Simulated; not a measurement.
**Point defect Ti on the Ta site (Ti_Ta) in epsilon TaN**

Method: PBE, PAW (plane waves to 420 eV). Details: 72-site cell; 4×4×4 Γ-centred k-points; start: the Ta(2,6-fold) site; no spin–orbit coupling; no Hubbard U; energies good to tenths of an eV; the relaxation kept the symmetry of the starting site; flagged in the runs: a host that isn't quite at rest in this cell.

Neighbours after relaxation, in Å: of the Ti atom: N 2.17, N 2.17, N 2.17, N 2.17, N 2.17, N 2.17.

Formation energies E_f are those of the neutral cell. Chemical conditions: N-rich (Δμ(Ta) = -1.66 eV, Δμ(Ti) = -2.76 eV, bounded by Ta3N5 (Cmcm), rock-salt TiN; only phases computed here count, gases as isolated molecules at 0 K); Ta-rich (Δμ(Ta) = -0.41 eV, Δμ(Ti) = -1.51 eV, bounded by Ta2N (P-31m), rock-salt TiN; only phases computed here count, gases as isolated molecules at 0 K). Reference phases: Ta: bcc Ta, Ti: hcp Ti.

| charge | moment (μB) | point group | largest move off a lattice site (Å) | E_f, N-rich (eV) | E_f, Ta-rich (eV) |
|---|---|---|---|---|---|
| 0 | quenched | C3h | 0.02 | -0.29 | -0.29 |

Point groups are those of the whole cell at tolerances of 0.03 and 0.1 Å ("near" where only the looser one holds); none is given for unsettled states.

Starting moments that weren't kept: charge 0 began with 1 μB and ended with 0.0.

Flagged in the runs: a host that isn't quite at rest in this cell.

All states together cost very roughly 80 core-minutes.
